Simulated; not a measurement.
# Point defect Si_Ti in metastable TiSi2 (Cmcm)

Method: PBE, PAW (plane waves to 420 eV). Details: 144-site cell; 3×3×4 shifted k-points; start: the Ti site; no Hubbard U; not converged in cell size; the relaxation kept the symmetry of the starting site; flagged in the runs: a host that isn't quite at rest in this cell.

Neighbours after relaxation, in Å: of the Si atom: Si 2.50, Si 2.50, Si 2.50, Si 2.50, Si 2.61, Si 2.61, Si 2.61, Si 2.61 (the shell may go on).

Formation energies E_f are those of the neutral cell. Chemical conditions: Si-rich (Δμ(Si) = 0.00 eV, Δμ(Ti) = -1.70 eV; only phases computed here count, gases as isolated molecules at 0 K); Ti-rich (Δμ(Si) = -0.15 eV, Δμ(Ti) = -1.40 eV, bounded by TiSi (Pnma); only phases computed here count, gases as isolated molecules at 0 K). Reference phases: Si: silicon, Ti: hcp Ti.

```tsv
charge	moment (μB)	largest move off a lattice site (Å)	E_f, Si-rich (eV)	E_f, Ti-rich (eV)
0	not spin-polarised	0.33	2.64	3.09
```

Flagged in the runs: a host that isn't quite at rest in this cell.

All states together cost around 4 core-hours (rough).
